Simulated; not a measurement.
Consider Ag in the fcc (Cu type) structure (space group Fm-3m, No. 225; a = 4.148 Å; relaxed with 0.1 eV smearing). Axes: x, y, z lie along the cube axes.

The values are results of PBE/PAW, spin-orbit coupling left out, not measurements.

The change: uniaxial strain ε_zz = +2.00 %, all other strain components held at zero; the atoms relax in the strained cell.

Question: Predict the stress tensor and what it implies for the stiffness.

Answer: Stress of the strained cell less that of the base (GPa, compression positive):
```
   -1.5     0.0     0.0
    0.0    -1.5     0.0
    0.0     0.0    -2.1
```

Then −Δσ_ii/ε with ε = 0.0200 gives secant stiffness values (nonlinear terms included at this strain): C33 ≈ 103 GPa, C13 ≈ 75 GPa and C23 ≈ 75 GPa.

No phonon test of stability was made.
